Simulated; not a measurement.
**Pd: response to strain**

Consider Pd in the fcc (Cu type) structure (space group Fm-3m, No. 225; relaxed with 0.1 eV smearing).

```
CELL_PARAMETERS angstrom
      0.00000     1.97275     1.97275
      1.97275     0.00000     1.97275
      1.97275     1.97275     0.00000
ATOMIC_POSITIONS crystal
  Pd 0.00000 0.00000 0.00000
```

Cartesian axes are those of the cell as printed.

Strains are applied to the cell and any free atomic positions relax.

All numbers come from Kohn–Sham DFT with the PBE functional, run with PAW and 420 eV plane waves, no spin-orbit coupling.

Notes on the quantities. pressure: mean of the normal stresses, compression positive; energy relative to the base: free energy F.

```tsv
change	pressure	energy relative to the base	shortest interatomic distance
base	0.0 GPa	0 meV/atom	2.790 Å
uniaxial strain ε_zz = −2.50 %	4.5 GPa	(withheld)	(withheld)
uniaxial strain ε_zz = −1.50 %	2.6 GPa	(withheld)	2.769 Å
uniaxial strain ε_zz = −1.00 %	1.7 GPa	+1.0 meV/atom	(withheld)
uniaxial strain ε_zz = −0.50 %	0.8 GPa	+0.2 meV/atom	2.783 Å
uniaxial strain ε_zz = +0.50 %	-0.8 GPa	+0.2 meV/atom	2.790 Å
uniaxial strain ε_zz = +1.00 %	-1.6 GPa	+1.0 meV/atom	2.790 Å
uniaxial strain ε_zz = +2.00 %	-3.1 GPa	+3.7 meV/atom	2.790 Å
uniaxial strain ε_zz = +2.50 %	-3.8 GPa	+5.7 meV/atom	2.790 Å
uniaxial strain ε_zz = +3.00 %	-4.5 GPa	+8.2 meV/atom	2.790 Å
```

Task: Some entries are withheld; estimate them.

Result: 
- uniaxial strain ε_zz = −2.50 %, energy relative to the base: +6.4 meV/atom
- uniaxial strain ε_zz = −2.50 %, shortest interatomic distance: 2.755 Å
- uniaxial strain ε_zz = −1.50 %, energy relative to the base: +2.2 meV/atom
- uniaxial strain ε_zz = −1.00 %, shortest interatomic distance: 2.776 Å

Whether these cells are dynamically stable was not tested. The final runs are not spin-polarised. Pd lies near a magnetic instability that expansion can trigger; it was not tested.
